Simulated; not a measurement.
Response to strain in KMgF3

Consider KMgF3 in the cubic perovskite structure (space group Pm-3m, No. 221; a = 4.054 Å). Axes: x, y, z lie along the cube axes.

Strains are applied to the cell and any free atomic positions relax; under biaxial strain the out-of-plane vector relaxes too.

Method: Kohn–Sham DFT with the PBE functional, run with PAW and 420 eV plane waves, no spin-orbit coupling.

| change | out-of-plane strain | shortest interatomic distance | smallest direct gap |
|---|---|---|---|
| base | – | 202.7 pm | 7.28 eV |
| biaxial strain −2.50 %, plane normal [111], relaxed out of plane | +1.58 % | 200.4 pm | 7.46 eV |
| biaxial strain −2.00 %, plane normal [111], relaxed out of plane | +1.25 % | 200.9 pm | 7.43 eV |
| biaxial strain −1.50 %, plane normal [111], relaxed out of plane | +0.93 % | 201.3 pm | 7.39 eV |
| biaxial strain −1.00 %, plane normal [111], relaxed out of plane | +0.61 % | 201.8 pm | 7.36 eV |
| biaxial strain −0.50 %, plane normal [111], relaxed out of plane | +0.30 % | 202.2 pm | 7.32 eV |

Stability against distortions was not tested.
